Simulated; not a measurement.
Take TaN in the rock salt structure (space group Fm-3m, No. 225; a = 4.396 Å) as the base.

The other end (x = 1) is NbN in the rock salt structure (space group Fm-3m, No. 225): 10.73 Å³/atom, gap zero.

Calculations: r2SCAN (plane waves to 500 eV, PAW, no spin-orbit coupling).

Nb replaces a fraction x of Ta; each row is one arrangement (x, atoms in the cell, starting space group or random), fully relaxed.

One change was made to it. Results:

| quantity | base | after |
|---|---|---|
| shortest interatomic distance | 2.198 Å | 2.136 Å |
| deviation of the volume from the linear (Vegard-type) interpolation | – | +0.5 % |

Name the change that was made.
(A) x(Nb) = 0.5, 8 atoms, C2/m
(B) x(Nb) = 0.667, 6 atoms, Immm
(C) x(Nb) = 0.25, 8 atoms, Cmmm

B, x(Nb) = 0.667, 6 atoms, Immm. For comparison, the shortest interatomic distance in the other runs: x(Nb) = 0.25, 8 atoms, Cmmm gives 2.169 Å; x(Nb) = 0.5, 8 atoms, C2/m gives 2.067 Å.

These are small ordered cells, not random alloys; other orderings at the same x differ. No phonon test of stability was made. All final runs are without spin polarisation. This is not the structure that TaN has at room temperature and ambient pressure.

The program is a code for electronic structure.
